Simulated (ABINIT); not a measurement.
**ABINIT run on NaTl (Fd-3m, 4 atoms in the cell): self-consistent single point**

Computed with LDA (PW92), norm-conserving pseudopotentials (PseudoDojo nc-sr-04 LDA standard) (plane waves; ABINIT).

Input:

```
# NaTl, PseudoDojo nc-sr-04 LDA standard
pp_dirpath "./"
pseudos "Na.upf, Tl.upf"
acell 10.0233041464 10.0233041464 10.0233041464
rprim
        -0.0000000000    0.7071067812    0.7071067812
         0.7071067812   -0.0000000000    0.7071067812
         0.7071067812    0.7071067812   -0.0000000000
natom 4
ntypat 2
znucl 11 81
typat 1 1 2 2
xcart
         7.0875463318    7.0875463318    7.0875463318
        10.6313194977   10.6313194977   10.6313194977
         0.0000000000    0.0000000000    0.0000000000
         3.5437731659    3.5437731659    3.5437731659
ecut 44
occopt 7
tsmear 0.00367493
nband 29
kptopt 1
ngkpt 4 4 4
nshiftk 1
shiftk 0 0 0
nstep 100
toldfe 1.0e-09
prtwf 0
prtden 0
```

The program printed (abridged):

```
 Symmetries : space group Fd -3 m (#227); Bravais cF (face-center cubic)

 -outvars: echo values of preprocessed input variables --------
            acell      1.0023304146E+01  1.0023304146E+01  1.0023304146E+01 Bohr
             ecut      4.40000000E+01 Hartree
              ixc       -1012
         kptrlatt        4    0    0      0    4    0      0    0    4
          kptrlen      4.00932166E+01
            natom           4
            nband          29
            ngfft          60      60      60
             nkpt           8
            nstep         100
             nsym          48
           ntypat           2
           occopt           7
            rprim     -0.0000000000E+00  7.0710678120E-01  7.0710678120E-01
                       7.0710678120E-01 -0.0000000000E+00  7.0710678120E-01
                       7.0710678120E-01  7.0710678120E-01 -0.0000000000E+00
          spgroup         227
           toldfe      1.00000000E-09 Hartree
           tsmear      3.67493000E-03 Hartree
            typat      1  1  2  2
             xred      4.9999999999E-01  4.9999999999E-01  4.9999999999E-01
                       7.4999999999E-01  7.4999999999E-01  7.4999999999E-01
                      -1.3184825916E-11 -1.3184825916E-11 -1.3184825916E-11
                       2.4999999999E-01  2.4999999999E-01  2.4999999999E-01
            znucl       11.00000   81.00000

== DATASET  1 ==================================================================

 Real(R)+Recip(G) space primitive vectors, cartesian coordinates (Bohr,Bohr^-1):
 R(1)=  0.0000000  7.0875463  7.0875463  G(1)= -0.0705463  0.0705463  0.0705463
 R(2)=  7.0875463  0.0000000  7.0875463  G(2)=  0.0705463 -0.0705463  0.0705463
 R(3)=  7.0875463  7.0875463  0.0000000  G(3)=  0.0705463  0.0705463 -0.0705463
 Unit cell volume ucvol=  7.1206187E+02 bohr^3
 Angles (23,13,12)=  6.00000000E+01  6.00000000E+01  6.00000000E+01 degrees

 getcut: wavevector=  0.0000  0.0000  0.0000  ngfft=  60  60  60
         ecut(hartree)=     44.000   => boxcut(ratio)=   2.00470

12 -1012 1 -1 1968                            pspcod,pspxc,lmax,lloc,mmax
     nproj     2     2     0

12 -1012 2 -1 1936                            pspcod,pspxc,lmax,lloc,mmax
     nproj     2     2     2

   4.09204262E+03                                ecore*ucvol(ha*bohr**3)

_setup2: Arith. and geom. avg. npw (full set) are    9926.266    9926.238

--- !BeginCycle
solver: {iscf: 7, nstep: 100, nline: 4, wfoptalg: 0, }
tolerances: {toldfe: 1.00E-09, }
...

     iter   Etot(hartree)      deltaE(h)  residm     vres2
 ETOT  1  -212.01943421429    -2.120E+02 2.466E-01 1.544E+01
 ETOT  2  -212.59226102096    -5.728E-01 7.135E-03 4.029E+01
 ETOT  3  -212.59611849642    -3.857E-03 1.637E-03 1.182E+01
 ETOT  4  -212.59699902672    -8.805E-04 4.402E-04 2.047E-01
 ETOT  5  -212.59700810376    -9.077E-06 6.061E-04 5.460E-03
 ETOT  6  -212.59700858065    -4.769E-07 2.190E-04 1.619E-03
 ETOT  7  -212.59700881092    -2.303E-07 2.561E-04 1.748E-04
 ETOT  8  -212.59700883707    -2.614E-08 7.236E-05 2.757E-07
 ETOT  9  -212.59700883711    -4.587E-11 8.076E-05 4.112E-09
 ETOT 10  -212.59700883710     1.262E-11 2.078E-05 2.869E-12

 At SCF step   10, etot is converged :
  for the second time, diff in etot=  1.262E-11 < toldfe=  1.000E-09

 Cartesian components of stress tensor (hartree/bohr^3)
  sigma(1 1)=  4.68878886E-05  sigma(3 2)=  0.00000000E+00
  sigma(2 2)=  4.68878886E-05  sigma(3 1)=  0.00000000E+00
  sigma(3 3)=  4.68878886E-05  sigma(2 1)=  0.00000000E+00

 ----iterations are completed or convergence reached----

 reduced coordinates (array xred) for    4 atoms
       0.499999999987      0.499999999987      0.499999999987
       0.749999999987      0.749999999987      0.749999999987
      -0.000000000013     -0.000000000013     -0.000000000013
       0.249999999987      0.249999999987      0.249999999987
 cartesian forces (eV/Angstrom) at end:
    1      0.00000000000000    -0.00000000000000     0.00000000000000
    2     -0.00000000000000     0.00000000000000    -0.00000000000000
    3     -0.00000000000000     0.00000000000000    -0.00000000000000
    4     -0.00000000000000     0.00000000000000    -0.00000000000000
 frms,max,avg= 1.6272312E-29 2.7663095E-29   0.000E+00  0.000E+00  0.000E+00 e/A
 length scales= 10.023304146400 10.023304146400 10.023304146400 bohr
              =  5.304104109041  5.304104109041  5.304104109041 angstroms
 Fermi (or HOMO) energy (hartree) =   0.13925   Average Vxc (hartree)=  -0.34969
 Eigenvalues (hartree) for nkpt=   8  k points:
 kpt#   1, nband= 29, wtk=  0.01563, kpt=  0.0000  0.0000  0.0000 (reduced coord)
  -1.78665   -1.78631   -0.77714   -0.77714   -0.77714   -0.77573   -0.77573   -0.77573
  -0.28999   -0.28999   -0.28999   -0.28872   -0.28872   -0.27579   -0.27579   -0.27579
  -0.27366   -0.27366   -0.18457    0.03418    0.17422    0.17422    0.17422    0.20514
   0.20514    0.20514    0.21847    0.31815    0.31815
      occupation numbers for kpt#   1
   2.00000    2.00000    2.00000    2.00000    2.00000    2.00000    2.00000    2.00000
   2.00000    2.00000    2.00000    2.00000    2.00000    2.00000    2.00000    2.00000
   2.00000    2.00000    2.00000    2.00000    0.00000    0.00000    0.00000    0.00000
   0.00000    0.00000    0.00000    0.00000    0.00000
 prteigrs : prtvol=0 or 1, do not print more k-points.

--- !EnergyTerms
comment             : Components of total free energy in Hartree
kinetic             :  1.17911548969942E+02
hartree             :  5.70532832821257E+01
xc                  : -5.12532984277330E+01
Ewald energy        : -1.26231980665171E+02
psp_core            :  5.74675153391318E+00
local_psp           : -1.65295252890254E+02
non_local_psp       : -5.05278776036899E+01
internal            : -2.12596825800867E+02
'-kT*entropy'       : -1.83036232241699E-04
total_energy        : -2.12597008837100E+02
total_energy_eV     : -5.78505881495413E+03
band_energy         : -2.21217970514705E+01
...

-Cartesian components of stress tensor (GPa)         [Pressure= -1.3795E+00 GPa]
- sigma(1 1)=  1.37948908E+00  sigma(3 2)=  0.00000000E+00
- sigma(2 2)=  1.37948908E+00  sigma(3 1)=  0.00000000E+00
- sigma(3 3)=  1.37948908E+00  sigma(2 1)=  0.00000000E+00

 Calculation completed.
```

The run converged in 10 iterations.

The starting cell comes from a database of computed structures (which also holds hypothetical and non-ambient phases and stackings), without a prior relaxation at this level. Its lattice was rescaled by up to half a per cent.

Cost on one core of a shared machine: roughly 2 min.
